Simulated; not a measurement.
## Zone-centre phonon calculation of Rb₂BiAuI₆ (Fm-3m, 10 atoms in the cell) at several settings

```yaml
crystal:
  lattice:
    - [0.00000, 6.17643, 6.17643]
    - [6.17643, 0.00000, 6.17643]
    - [6.17643, 6.17643, 0.00000]
  atoms:
    - { symbol: Rb, position: [0.75000, 0.75000, 0.75000] }
    - { symbol: Rb, position: [0.25000, 0.25000, 0.25000] }
    - { symbol: Bi, position: [0.00000, 0.00000, 0.00000] }
    - { symbol: Au, position: [0.50000, 0.50000, 0.50000] }
    - { symbol: I, position: [0.74466, 0.25534, 0.25534] }
    - { symbol: I, position: [0.25534, 0.74466, 0.74466] }
    - { symbol: I, position: [0.25534, 0.74466, 0.25534] }
    - { symbol: I, position: [0.74466, 0.25534, 0.74466] }
    - { symbol: I, position: [0.25534, 0.25534, 0.74466] }
    - { symbol: I, position: [0.74466, 0.74466, 0.25534] }
```

Base: the program with PBEsol, default PAW files made with PBE. Its settings: basis.ecutwfc = 420 eV; kpoints.mp_grid.grid = 2 2 2; hamiltonian.xc = pbesol; hamiltonian.pseudopotentials = {kind: paw} (the program's default PAW files); scf.occupations.method = fermi_dirac; scf.occupations.width = 0.05 eV. Starting volume 47.12 Å³ per atom.

Each line gives the change from the base single point and the result:

- hamiltonian.xc: pbesol → lda; phonons.method: default → dfpt [DFT, LDA (PW92), plane waves, default PAW files made with PBE]: zone-centre frequencies (cm⁻¹; negative means imaginary) -35, -35, -35, -34, -34, -34, -16, -16, -16, 0, 0, 0, 20, 20, 20, 24, 24, 38, 38, 38, 39, 39, 39, 53, 53, 53, 75, 75, 75, 96.
- kpoints.mp_grid.grid: 2 2 2 → 1 1 1; hamiltonian.xc: pbesol → lda; phonons.method: default → dfpt [DFT, LDA (PW92), plane waves, default PAW files made with PBE]: zone-centre frequencies (cm⁻¹; negative means imaginary) -80, -80, -80, -68, -68, -68, -56, -56, -56, -52, -52, -52, -50, -50, -50, 0, 0, 0, 9, 9, 9, 26, 26, 35, 35, 35, 56, 56, 56, 110.
- hamiltonian.xc: pbesol → lda; scf.convergence.dr2_threshold: default (1e-11 eV in these phonon runs) → 0.0001 eV; phonons.method: default → dfpt [DFT, LDA (PW92), plane waves, default PAW files made with PBE]: zone-centre frequencies (cm⁻¹; negative means imaginary) -35, -35, -35, -34, -34, -34, -16, -16, -16, 0, 0, 0, 20, 20, 20, 24, 24, 38, 38, 38, 39, 39, 39, 53, 53, 53, 75, 75, 75, 96.

The starting cell comes from a database of computed structures (which also holds hypothetical and non-ambient phases and stackings), without a prior relaxation at this level. Its lattice was rescaled by a random factor within 2.5 % of one. On the 2 2 2 mesh the runs give no clean gap (levels at the Fermi energy touch, overlap or are partly filled at this smearing), which alone does not show that the compound is a metal. Without a gap this mesh is coarse (it stands for a supercell whose shortest vector is 17 Å), and its frequencies, imaginary ones included, aren't shown to be converged. The 1 1 1 mesh samples Γ alone, where the levels are 1.3 eV apart, so that run treats the crystal as an insulator and its frequencies are an artefact of the mesh.

Frequencies and response belong to this unrelaxed cell, and polar modes hold no LO-TO splitting.

Keys are those of the program.
